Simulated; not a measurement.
Step 2 of the relaxation of P on the Ti site in hcp Ti, charge 0: positions (Å) and forces (eV/Å). All values below come from PBE, PAW (plane waves to 420 eV). 4×4×4 shifted k-points, no spin polarisation. The relaxation began from host sites. No random moves were made, so the site's symmetry is held.

```
48
Lattice="8.8159 0.0000 0.0000 0.0000 10.1797 0.0000 0.0000 0.0000 9.3031" Properties=species:S:1:pos:R:3:forces:R:3 pbc="T T T"
P      0.0000     1.6850     1.1629    0.0000   -0.0071    0.0000
Ti     0.0000     3.2569     3.4191    0.0000    0.3861    0.1654
Ti     1.3775     0.9016     3.4174    0.2358   -0.2109    0.1822
Ti     1.4666     4.0555     1.1629   -0.1931    0.6215    0.0000
Ti     0.0000     1.6865     5.8144    0.0000    0.0032    0.0000
Ti     0.0000     3.2569     8.2097    0.0000    0.3861   -0.1654
Ti     1.3775     0.9016     8.2114    0.2358   -0.2109   -0.1822
Ti     1.4224     4.1974     5.8144    0.0967    0.0962    0.0000
Ti     0.0000     6.6996     1.1629    0.0000    0.1770    0.0000
Ti     0.0000     8.3515     3.5444    0.0000    0.3227   -0.3088
Ti     1.4689     5.8433     3.4740   -0.0805    0.1598    0.0094
Ti     1.3194     9.4089     1.1629    0.6247   -0.1302    0.0000
Ti     0.0000     6.7209     5.8144    0.0000   -0.0075    0.0000
Ti     0.0000     8.3515     8.0844    0.0000    0.3227    0.3088
Ti     1.4689     5.8433     8.1549   -0.0805    0.1598   -0.0094
Ti     1.4602     9.3766     5.8144    0.0655   -0.0816    0.0000
Ti     2.8101     1.7864     1.1629    0.4332   -0.4926    0.0000
Ti     3.0133     3.4595     3.5516   -0.3800   -0.2040   -0.2585
Ti     4.4080     0.9172     3.4539    0.0000   -0.2536    0.0347
Ti     4.4080     4.2707     1.1629    0.0000   -0.0740    0.0000
Ti     2.9102     1.6781     5.8144    0.2365    0.0029    0.0000
Ti     3.0133     3.4595     8.0772   -0.3800   -0.2040    0.2585
Ti     4.4080     0.9172     8.1749    0.0000   -0.2536   -0.0347
Ti     4.4080     4.2841     5.8144    0.0000    0.2505    0.0000
Ti     2.9146     6.8025     1.1629    0.0169   -0.0603    0.0000
Ti     2.8881     8.5302     3.4679    0.1344    0.0038   -0.0201
Ti     4.4080     5.9970     3.4907    0.0000    0.1087   -0.0006
Ti     4.4080     9.3950     1.1629    0.0000   -0.1014    0.0000
Ti     2.9149     6.8050     5.8144   -0.1057   -0.0177    0.0000
Ti     2.8881     8.5302     8.1609    0.1344    0.0038    0.0201
Ti     4.4080     5.9970     8.1381    0.0000    0.1087    0.0006
Ti     4.4080     9.3676     5.8144    0.0000   -0.2398    0.0000
Ti     6.0058     1.7864     1.1629   -0.4332   -0.4926    0.0000
Ti     5.8026     3.4595     3.5516    0.3800   -0.2040   -0.2585
Ti     7.4385     0.9016     3.4174   -0.2358   -0.2109    0.1822
Ti     7.3493     4.0555     1.1629    0.1931    0.6215    0.0000
Ti     5.9057     1.6781     5.8144   -0.2365    0.0029    0.0000
Ti     5.8026     3.4595     8.0772    0.3800   -0.2040    0.2585
Ti     7.4385     0.9016     8.2114   -0.2358   -0.2109   -0.1822
Ti     7.3935     4.1974     5.8144   -0.0967    0.0962    0.0000
Ti     5.9013     6.8025     1.1629   -0.0169   -0.0603    0.0000
Ti     5.9278     8.5302     3.4679   -0.1344    0.0038   -0.0201
Ti     7.3471     5.8433     3.4740    0.0805    0.1598    0.0094
Ti     7.4966     9.4089     1.1629   -0.6247   -0.1302    0.0000
Ti     5.9010     6.8050     5.8144    0.1057   -0.0177    0.0000
Ti     5.9278     8.5302     8.1609   -0.1344    0.0038    0.0201
Ti     7.3471     5.8433     8.1549    0.0805    0.1598   -0.0094
Ti     7.3557     9.3766     5.8144   -0.0655   -0.0816    0.0000
```

The cell's energy here lies 0.38 eV above the relaxed end, reached after 5 steps.
